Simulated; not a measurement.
**Worked sum: formation energy of InMo2C (P6₃/mmc) from the elements**

We look at the formation energy of InMo2C (P6₃/mmc) from the elements. Reaction: C (graphite) + In (I4/mmm) + 2 Mo (bcc) → InMo2C (P6₃/mmc). The sign is products less reactants. The value is per atom of the solid.

InMo2C (P6₃/mmc), 8 atoms in the cell; this is a structure built by hand that this text hasn't matched to a measured one; spin state with PBE: run without spin. Conventional cell: a = b = 3.092 Å, c = 13.900 Å, α = β = 90.00°, γ = 120.00°.

The program with PAW potentials; structures come from PBE+D3(BJ) relaxations, nuclei static, no net charge. The program runs with its default PAW set. Other levels take these structures, unless marked own geometry. The lattices are those relaxed with PBE+D3(BJ), so at other levels the solids can be strained, which adds to the spread. Spin-orbit coupling is left out.

Total energies of the cells in eV, at zero smearing width. They compare only within one column; the weights balance every element.

| cell | atoms | weight | r2SCAN+D4 | r2SCAN+D4 (own geometry) |
|---|---|---|---|---|
| InMo2C (P6₃/mmc) | 8 | +2 | -31598.83188 | -31598.83573 |
| C (graphite) | 4 | −1 | -1006.96431 | -1006.97076 |
| In (I4/mmm) | 1 | −4 | -5611.93356 | -5611.93380 |
| Mo (bcc) | 1 | −8 | -4967.79547 | -4967.79763 |

r2SCAN+D4: 2 × (-31598.83188) − (-1006.96431) − 4 × (-5611.93356) − 8 × (-4967.79547) = -0.602 eV; dividing by 16 atoms gives -0.04 eV/atom.

r2SCAN+D4 (own geometry): 2 × (-31598.83573) − (-1006.97076) − 4 × (-5611.93380) − 8 × (-4967.79763) = -0.584 eV; dividing by 16 atoms gives -0.04 eV/atom.

What follows from the r2SCAN+D4 value: A formula unit of InMo2C has 4 atoms, so it forms with -0.0376 × 4 = -0.150 eV, or -14.5 kJ/mol at 96.485 kJ/mol per eV.
